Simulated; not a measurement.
# ZnInGaO4, element substitutions

The reference is an ordered model of ZnInGaO$_{4}$ (space group R3m, No. 160); in the real crystal Ga and Zn share their sites at random.

```
CELL_PARAMETERS angstrom
      1.67802     0.96880     8.70383
     -1.67802     0.96880     8.70383
      0.00000    -1.93761     8.70383
ATOMIC_POSITIONS crystal
  In 0.99692 0.99692 0.99692
  Ga 0.21295 0.21295 0.21295
  Zn 0.78120 0.78120 0.78120
  O  0.13648 0.13648 0.13648
  O  0.87896 0.87896 0.87896
  O  0.28877 0.28877 0.28877
  O  0.70473 0.70473 0.70473
```

Each row replaces one element on all its sites; cell and atoms are relaxed.

Level of theory: PBE, without spin-orbit coupling.

| change | band gap | lattice parameter a |
|---|---|---|
| base | 1.11 eV | 3.356 Å |
| Ga → B | 0.78 eV | 3.599 Å |
| Ga → Nb | zero | (withheld) |
| In → Te | zero | 3.544 Å |

Complete the table.


- Ga → Nb, lattice parameter a: 3.430 Å

No phonon test of stability was made. As relaxed here, ZnInBO4, NbZnInO4 and ZnGaTeO4 are hypothetical phases, not in the database extracts checked. No Hubbard U is applied, and correlation can decide whether such a compound is a metal. All final runs are without spin polarisation. An odd electron count without spin: ZnGaTeO4. All relaxed cells still have space group R3m, and distortions that break it were not explored. ZnInBO4 changed shape markedly: c shrank from 26.11 Å in the base to 21.23 Å, and boron ended with only two close oxygens, at 1.39 Å. Its longer a therefore reflects a different bonding, not the size of boron in gallium's place.
